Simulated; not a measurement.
Starting geometry of a relaxation of a model of amorphous silicon nitride (Si₃₀N₄₀), as a machine-learned potential (CHGNet) left it. It is a model cell: composition and starting density were chosen by hand, and all elements were melted together.

```
CELL_PARAMETERS angstrom
      9.49413     0.00000     0.00000
      0.00000     9.49413     0.00000
      0.00000     0.00000     9.49413
ATOMIC_POSITIONS crystal
  Si 0.44112 0.83039 0.41198
  Si 0.37019 0.43268 0.73592
  Si 0.37520 0.94839 0.13545
  Si 0.09931 0.39112 0.59357
  Si 0.95824 0.82475 0.60503
  Si 0.73722 0.13851 0.69246
  Si 0.91682 0.53858 0.49634
  Si 0.71077 0.83478 0.81703
  Si 0.03793 0.33936 0.26963
  Si 0.70159 0.66467 0.29593
  Si 0.99451 0.11328 0.68223
  Si 0.99085 0.78759 0.32765
  Si 0.80740 0.49447 0.07368
  Si 0.24727 0.73576 0.12702
  Si 0.59182 0.58521 0.95752
  Si 0.80786 0.19878 0.16548
  Si 0.87045 0.56855 0.79973
  Si 0.37993 0.70431 0.88570
  Si 0.92257 0.76432 0.06204
  Si 0.23390 0.67391 0.60217
  Si 0.49487 0.04607 0.65260
  Si 0.44547 0.18924 0.16043
  Si 0.12250 0.14768 0.10042
  Si 0.90800 0.08817 0.40380
  Si 0.20944 0.92409 0.82507
  Si 0.84662 0.06370 0.95784
  Si 0.61375 0.99498 0.33039
  Si 0.23707 0.18088 0.79846
  Si 0.61160 0.28942 0.91244
  Si 0.29514 0.40822 0.02973
  N  0.28677 0.10097 0.16159
  N  0.24910 0.49103 0.61691
  N  0.47160 0.32434 0.04447
  N  0.72197 0.45517 0.90258
  N  0.05795 0.94100 0.70063
  N  0.57112 0.75870 0.90499
  N  0.34315 0.04024 0.74529
  N  0.08097 0.78944 0.16361
  N  0.82848 0.72963 0.71370
  N  0.75074 0.10920 0.31281
  N  0.05105 0.69469 0.50417
  N  0.94623 0.10209 0.09620
  N  0.65379 0.97165 0.71119
  N  0.95057 0.47350 0.67069
  N  0.87111 0.36991 0.18452
  N  0.04356 0.42897 0.42359
  N  0.86176 0.15706 0.56211
  N  0.85266 0.73199 0.22532
  N  0.04156 0.16625 0.31357
  N  0.92585 0.60120 0.97422
  N  0.31103 0.85735 0.98913
  N  0.76007 0.56826 0.43352
  N  0.13213 0.22523 0.65303
  N  0.70581 0.17473 0.01622
  N  0.58215 0.23277 0.73354
  N  0.48665 0.01248 0.46897
  N  0.87404 0.15268 0.80938
  N  0.30452 0.59031 0.03949
  N  0.93059 0.91284 0.44285
  N  0.15628 0.33844 0.12662
  N  0.34425 0.81775 0.25450
  N  0.46901 0.54814 0.82175
  N  0.64972 0.57110 0.13490
  N  0.53212 0.02941 0.16943
  N  0.14736 0.08348 0.91889
  N  0.23768 0.74494 0.77405
  N  0.37341 0.73242 0.52861
  N  0.61163 0.81384 0.34698
  N  0.27668 0.34332 0.85906
  N  0.83030 0.88391 0.95377
```

The numbers are results of PBE (plane waves to 420 eV, PAW), not measurements. Sampling: the zone centre alone; Fermi-Dirac width 0.02 eV; no spin polarisation. The cell is held.

Neighbours within Si-Si 2.60 Å, Si-N 2.26 Å, N-N 1.70 Å count as bonded. Two cations that share two anions don't count as bonded, nor two that share one unless they lie closer than Si-Si 2.38 Å.

### Question
What does the relaxation do?

### Answer
The energy falls by 12 meV/atom in 8 steps, and the largest force component goes from 1.28 to 0.018 eV/Å. Self-consistency was reached. A later point on a denser mesh shows stress components of up to 5.9 GPa. Mean coordination at one set of cut-offs (metal atoms count anions alone where O, N, F or Cl are present): Si 4.03 to 4.03, N 3.02 to 3.02.

### Question
Which 6 atoms move most, and how (Å, apart from the cell's own change and a common shift)?

### Answer

```json
[
 {"atom": "Si22", "dx": "0.13", "dy": "-0.16", "dz": "-0.34"},
 {"atom": "N67", "dx": "0.11", "dy": "-0.07", "dz": "0.08"},
 {"atom": "N31", "dx": "0.09", "dy": "0.01", "dz": "-0.12"},
 {"atom": "N48", "dx": "0.04", "dy": "-0.14", "dz": "0.03"},
 {"atom": "N64", "dx": "0.06", "dy": "-0.11", "dz": "-0.01"},
 {"atom": "N52", "dx": "-0.10", "dy": "-0.08", "dz": "0.01"}
]
```
